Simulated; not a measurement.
**Element substitutions in LaRu2**

Consider LaRu₂ in the cubic Laves (MgCu2 type) structure (space group Fd-3m, No. 227; a = 7.601 Å).

Each row replaces one element on all its sites; cell and atoms are relaxed.

Level of theory: plane-wave PAW DFT at the PBEsol level (unnamed code 420 eV), no SOC.

```json
[
 {"change": "base", "density": "10.32 g/cm³", "shortest interatomic distance": "2.687 Å"},
 {"change": "Ru → B", "density": "6.79 g/cm³", "shortest interatomic distance": "2.403 Å"},
 {"change": "Ru → Bi", "density": "…", "shortest interatomic distance": "…"},
 {"change": "Ru → W", "density": "13.71 g/cm³", "shortest interatomic distance": "2.789 Å"}
]
```

Question: What belongs in the blanks?

Answer: 
- Ru → Bi, density: 9.60 g/cm³
- Ru → Bi, shortest interatomic distance: 3.241 Å

Stability against distortions was not tested. As relaxed here, LaB2, LaBi2 and LaW2 are hypothetical phases, not in the database extracts checked. All final runs are without spin polarisation. LaW2 has a high density of states at the Fermi level and may be magnetic at this level.
